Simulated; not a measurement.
Starting structure for the (111)A surface of zinc-blende AlSb, from a spin-polarised start, Al-terminated, 2x2 with 1 H on 4 top atoms (bottom of the slab: 3 H on 4 bottom sites).

```yaml
crystal:
  lattice:
    - [8.80333, 0.00000, 0.00000]
    - [-4.40166, 7.62391, 0.00000]
    - [0.00000, 0.00000, 31.50000]
  atoms:
    - { symbol: Sb, position: [0.00000, 0.00000, 0.31746] }
    - { symbol: Sb, position: [0.50000, 0.00000, 0.31746] }
    - { symbol: Sb, position: [0.00000, 0.50000, 0.31746] }
    - { symbol: Sb, position: [0.50000, 0.50000, 0.31746] }
    - { symbol: Al, position: [0.33333, 0.16667, 0.34598] }
    - { symbol: Al, position: [0.83333, 0.16667, 0.34598] }
    - { symbol: Al, position: [0.33333, 0.66667, 0.34598] }
    - { symbol: Al, position: [0.83333, 0.66667, 0.34598] }
    - { symbol: Sb, position: [0.33333, 0.16667, 0.43155] }
    - { symbol: Sb, position: [0.83333, 0.16667, 0.43155] }
    - { symbol: Sb, position: [0.33333, 0.66667, 0.43155] }
    - { symbol: Sb, position: [0.83333, 0.66667, 0.43155] }
    - { symbol: Al, position: [0.16667, 0.33333, 0.46007] }
    - { symbol: Al, position: [0.66667, 0.33333, 0.46007] }
    - { symbol: Al, position: [0.16667, 0.83333, 0.46007] }
    - { symbol: Al, position: [0.66667, 0.83333, 0.46007] }
    - { symbol: Sb, position: [0.16667, 0.33333, 0.54564] }
    - { symbol: Sb, position: [0.66667, 0.33333, 0.54564] }
    - { symbol: Sb, position: [0.16667, 0.83333, 0.54564] }
    - { symbol: Sb, position: [0.66667, 0.83333, 0.54564] }
    - { symbol: Al, position: [0.00000, 0.00000, 0.57417] }
    - { symbol: Al, position: [0.50000, 0.00000, 0.57417] }
    - { symbol: Al, position: [0.00000, 0.50000, 0.57417] }
    - { symbol: Al, position: [0.50000, 0.50000, 0.57417] }
    - { symbol: Sb, position: [0.00000, 0.00000, 0.65974] }
    - { symbol: Sb, position: [0.50000, 0.00000, 0.65974] }
    - { symbol: Sb, position: [0.00000, 0.50000, 0.65974] }
    - { symbol: Sb, position: [0.50000, 0.50000, 0.65974] }
    - { symbol: Al, position: [0.33333, 0.16667, 0.68826] }
    - { symbol: Al, position: [0.83333, 0.16667, 0.68826] }
    - { symbol: Al, position: [0.33333, 0.66667, 0.68826] }
    - { symbol: Al, position: [0.83333, 0.66667, 0.68826] }
    - { symbol: H, position: [0.00000, 0.00000, 0.26158] }
    - { symbol: H, position: [0.50000, 0.00000, 0.26158] }
    - { symbol: H, position: [0.00000, 0.50000, 0.26158] }
    - { symbol: H, position: [0.33333, 0.16667, 0.73842] }
```

The numbers are results of PBE (plane waves to 420 eV, PAW), not measurements.

Slab: 36 atoms, 15.0 Å thick at the start with caps and adatoms; k 3x3x1, smearing 0.025 eV, dipole-corrected; 8 atoms held, the rest relaxed; symmetry of the start imposed; spin-polarised from one start with parallel moments (other orders not tried), no spin-orbit, no U. Held atoms (counted from 1): 9, 10, 11, 12, 13, 14, 15, 16.

Which atoms move most when this structure relaxes, how far, and what energy is gained?

the energy falls by 0.77 eV. The run ends with a moment of 2.0 μB a cell, a value that depends on the mesh. It is one candidate, not shown to be the stable structure of the face. Moves over a fifth of the largest (Å, atoms counted from 1):

| atom | Δx | Δy | Δz |
|---|---|---|---|
| Al30 | 0.00 | 0.02 | -0.66 |
| Sb4 | 0.00 | 0.00 | -0.41 |
| H33 | -0.02 | 0.01 | 0.23 |
| H34 | 0.02 | 0.01 | 0.23 |
| H35 | 0.00 | -0.02 | 0.23 |
| Al5 | 0.00 | 0.20 | -0.01 |
| Al7 | 0.17 | -0.10 | 0.00 |
| Al8 | -0.17 | -0.10 | 0.00 |
| Sb1 | 0.04 | -0.02 | 0.19 |
| Sb2 | -0.04 | -0.02 | 0.19 |
| Sb3 | 0.00 | 0.04 | 0.19 |
| Al31 | 0.06 | -0.02 | 0.13 |
| Al32 | -0.06 | -0.02 | 0.13 |

Path of the relaxation:

```tsv
step	E − E_final (eV)
1	0.766
3	0.193
4	0.178
6	0.174
8	0.087
11	0.009
12	0.002
14	0.000
```
